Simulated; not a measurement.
## A series of runs on CsTiMnOF5 (Imma, 18 atoms in the cell)

```xyz
18
Lattice="6.5928 -3.6976 0.0000 6.5928 3.6976 0.0000 -4.4219 0.0000 6.2252" Properties=species:S:1:pos:R:3 pbc="T T T"
Cs    -2.2631     0.0000     5.4171
Cs    11.0267     0.0000     0.8081
Ti     1.0854    -1.8488     3.1126
Ti     1.0854     1.8488     3.1126
Mn     6.5928     0.0000     0.0000
Mn     4.3818     0.0000     3.1126
O      7.8909     0.0000     3.2637
O      0.8727     0.0000     2.9615
F      3.9911     0.0000     5.1766
F      4.7725     0.0000     1.0486
F      7.3640     1.6533     1.1843
F      1.3996    -1.6533     5.0409
F      1.3996     1.6533     5.0409
F      7.3640    -1.6533     1.1843
F      5.7540     1.6534     3.4509
F      3.0096    -1.6534     2.7743
F      3.0096     1.6534     2.7743
F      5.7540    -1.6534     3.4509
```
Moments meant for the start (each program seeds them in its own way; μB, in the order of the atoms Cs Cs Ti Ti Mn Mn O O F F F F F F F F F F): 0.0 0.0 0.0 0.0 4.0 4.0 0.0 0.0 0.0 0.0 0.0 0.0 0.0 0.0 0.0 0.0 0.0 0.0.

Base run A: PBEsol, default PAW files made with PBE, self-consistent single point.

Its settings: basis.ecutwfc = 420 eV; kpoints.mp_grid.grid = 3 3 3; hamiltonian.xc = pbesol; hamiltonian.pseudopotentials = {kind: paw} (the program's default PAW files); magnetization.spin_polarized = true; scf.occupations.method = gaussian; scf.occupations.width = 0.02 eV.

The starting cell comes from a database of computed structures (which also holds hypothetical and non-ambient phases and stackings), without a prior relaxation at this level. The magnetic order is the one reached from the typed start; others were not searched systematically. The typed start is ferromagnetic, but run A left it and ended antiferromagnetic, with the two Mn moments opposed (total moment 0, absolute moment 9.79 μB per cell). In the base run, with a pressure of about -4 GPa the cell is away from its equilibrium volume at this level. The program's pressure includes its estimate of the finite-basis (Pulay) stress.

ΔF is the free energy per atom less that of run A. 

Run A gave: pressure (GPa) -3.91; largest force (eV/Å) 0.324; gap on the mesh (eV) 1.289; iterations 23.

Runs:
- B: scf.mixing.algorithm, scf.mixing.beta_mag = broyden, 0.2
- C: scf.mixing.algorithm, scf.mixing.beta_mag = broyden, 0.5
- D: scf.mixing.algorithm, scf.mixing.beta_mag = broyden, 1
- E: scf.mixing.algorithm, scf.mixing.beta_mag = broyden, 2

### Question
Which runs reach the base run's state, and which is quickest in iterations?

### Answer
Runs B, C, D, E gave the same state as A (within 1 meV/atom and 0.1 μB a site). The fewest iterations to that state were 23 (A); the most were 28.

```
run  ΔF (meV/atom)  pressure (GPa)  largest force (eV/Å)  gap on the mesh (eV)  iterations
---  -------------  --------------  --------------------  --------------------  ----------
A             0.00           -3.91                 0.324                 1.289          23
B             0.00           -3.91                 0.324                 1.289          26
C             0.00           -3.91                 0.324                 1.289          24
D             0.00           -3.91                 0.324                 1.289          24
E             0.00           -3.91                 0.324                 1.289          28
```

Keys are those of the program.
